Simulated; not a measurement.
**HfO2, alloy series**

Consider HfO$_{2}$ in the fluorite structure (space group Fm-3m, No. 225; a = 5.0585 Å).

The other end (x = 1) is ZrO₂ in the fluorite structure (space group Fm-3m, No. 225): 10.98 Å³/atom, gap 3.89 eV (both with r2SCAN); this end may not be an ambient phase.

Zr replaces a fraction x of Hf; each row is one arrangement (x, atoms in the cell, starting space group), with cell and atoms relaxed in that space group, so distortions that break its symmetry are left out.

Levels (PAW): r2SCAN (500 eV, without spin-orbit coupling); HSE06 (420 eV, no spin-orbit coupling).

Band gaps by level, all at the geometries relaxed with r2SCAN:

| case | r2SCAN | HSE06 |
|---|---|---|
| base | 4.30 eV | 5.41 eV |
| x(Zr) = 0.5, 6 atoms, P4/mmm | 3.85 eV | 4.95 eV |
| x(Zr) = 0.5, 6 atoms, R-3m | 3.98 eV | 5.11 eV |

Single points use the geometry relaxed with r2SCAN. HSE06 gaps are upper bounds (no full band path). These are small ordered cells, not random alloys; other orderings at the same x differ. With Hf present, leaving out spin-orbit coupling can change the band edges. Whether these cells are dynamically stable was not tested. This is not the structure that HfO2 has at room temperature and ambient pressure. This is not the structure that ZrO2 has at room temperature and ambient pressure.
